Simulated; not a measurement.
Time series of an NVE run of composition TiSi, cell Ti24Si24, held well above this temperature first [in the run: it was liquid; density 3.59 g/cm³]. Computed with r2SCAN (plane waves, PAW). Free energies are counted from the first row's. On the run's last frame a denser k-mesh moved the forces by 0.045 eV/Å rms, the static pressure by 0.03 GPa and the free energy by 3 meV/atom, which is about how far such values are converged.

| t (fs) | F − F0 (eV) | E_kin (eV) | P (GPa) |
|---|---|---|---|
| 0.0 | 0.000 | 14.338 | -0.69 |
| 73.5 | 0.022 | 14.316 | -0.99 |
| 147.0 | -0.393 | 14.731 | -0.30 |
| 220.5 | -1.528 | 15.862 | -2.41 |
| 294.0 | 0.321 | 14.017 | -0.62 |
| 367.5 | 2.364 | 11.979 | 0.52 |
| 441.0 | 0.352 | 13.985 | -0.87 |
| 514.5 | -2.516 | 16.854 | -3.41 |
| 588.0 | -1.713 | 16.053 | -2.38 |
| 661.5 | -0.373 | 14.710 | -1.00 |
| 735.0 | -1.501 | 15.834 | -1.07 |
| 808.5 | -1.623 | 15.962 | -2.06 |
| 882.0 | 1.411 | 12.930 | 1.11 |
| 955.5 | -0.594 | 14.931 | -0.30 |
| 1029.0 | 0.617 | 13.723 | 0.01 |
| 1102.5 | -1.024 | 15.362 | -2.36 |
| 1176.0 | -0.191 | 14.527 | 0.11 |
| 1249.5 | -1.211 | 15.549 | -1.19 |
| 1323.0 | -1.649 | 15.985 | -0.83 |
| 1396.5 | 0.638 | 13.700 | -0.85 |
| 1470.0 | -0.315 | 14.654 | -1.71 |
| 1543.5 | -0.925 | 15.262 | -1.86 |
| 1617.0 | -2.672 | 17.007 | -2.62 |
| 1690.5 | 0.983 | 13.355 | 0.66 |
| 1764.0 | -1.650 | 15.984 | -1.88 |
| 1837.5 | 0.131 | 14.207 | 2.01 |
| 1911.0 | 0.173 | 14.165 | 0.38 |
| 1984.5 | 0.462 | 13.876 | -0.63 |
| 2058.0 | 0.465 | 13.876 | -0.10 |
| 2131.5 | -0.805 | 15.141 | 0.20 |
| 2205.0 | 1.132 | 13.208 | 1.50 |
| 2278.5 | -0.058 | 14.396 | -0.28 |

**Question.** Estimate the mean temperature and pressure of the run and judge its energy conservation.

**Answer.** With 3N − 3 = 141 degrees of freedom, T = 2⟨E_kin⟩/((3N − 3)k_B) = 2404 ± 39 K over all steps; mean pressure -0.63 ± 0.26 GPa; F + E_kin drifts by 0.00 meV/atom per ps, negligible against the kinetic energy.
